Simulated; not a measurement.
Consider GaAs in the zinc blende structure (space group F-43m, No. 216; a = 5.746 Å).

The other end (x = 1) is AlAs in the zinc blende structure (space group F-43m, No. 216): 23.50 Å³/atom, gap 1.50 eV.

All numbers come from PBE, no spin-orbit coupling.

For the base:

| Quantity | Value |
|---|---|
| Band gap | 0.16 eV |

It is then changed as follows: a fraction x = 0.25 of the Ga sites is given to Al, ordered in a cell of 8 atoms (starting symmetry Cm) and fully relaxed.

Tabulated Pauling electronegativity and covalent radius: Ga 1.81, 1.22 Å; Al 1.61, 1.21 Å.

Starting cell:

```
CELL_PARAMETERS angstrom
      0.00000    -2.87066    -2.87066
     -2.87066    -2.87066     5.74131
     -5.74131     2.87066    -2.87066
ATOMIC_POSITIONS crystal
  As 0.31250 0.62500 0.43750
  As 0.81250 0.62500 0.93750
  As 0.06250 0.12500 0.68750
  As 0.56250 0.12500 0.18750
  Ga 0.00000 0.00000 0.00000
  Al 0.50000 0.00000 0.50000
  Ga 0.75000 0.50000 0.25000
  Ga 0.25000 0.50000 0.75000
```

Problem. How does this affect the band gap and mean first-shell distances?

Solution. The band gap goes up by 0.32 eV to 0.48 eV; the mean first-shell distances is Ga–As 2.488 Å (end compound 2.488 Å), Al–As 2.480 Å (end compound 2.480 Å).

These are small ordered cells, not random alloys; other orderings at the same x differ. No phonon test of stability was made. A zero or small gap of GaAs can be the functional's error rather than a property of the material.
